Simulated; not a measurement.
Cost and result by functional for the adsorption energy of NH3 on the 1x1 (100) surface of monoclinic ZrO2 (cut with top plane 2 O), one in a 1x1 cell, started at the site 'top O', in the program (plane waves, PAW). Single points on the PBE structure, on one kind of machine; costs are rough ratios of the slab run's core time (references not counted) to the cheapest single point. r2SCAN's cost holds its higher cutoff (500 against 420 eV). Differences are taken against HSE06 for comparison alone: no measured value is at hand, so the table doesn't rank accuracy. HSE06 ran on a coarser k-mesh, which lowers its cost and may carry part of its shift.

Host crystal: monoclinic ZrO2, with a band gap (PBE, scalar-relativistic without spin-orbit coupling).

Model: 28-atom slab, 9.4 Å thick at the start under the adsorbate (thin: gaps and levels are the slab's own), 4x4x1 mesh, Fermi-Dirac 0.01 eV, dipole correction, 12 atoms held, the rest relaxed; no symmetry held; no spin, no spin-orbit, no U, no dispersion correction. At the end it is bonded to Zr. In PBE it is, or lies within 0.03 eV of, the lowest of the starts that converged. These notes are the PBE run's. Adsorption energies are against NH3(g). A negative adsorption energy means that the adsorbate is more stable on the surface than in its reference.

| functional | relative cost | adsorption energy (eV) | less HSE06 (eV) |
|---|---|---|---|
| RPBE | 1 | -0.95 | 0.38 |
| r2SCAN | 2 | -1.45 | -0.13 |
| HSE06 | 20 | -1.32 | 0.00 |
| PBE (the relaxed run's value) | – | -1.24 | 0.09 |

The values span 0.51 eV, while the single points' costs differ by a factor of roughly 20. Differences are of unrounded values.

The program is a code for electronic structure.
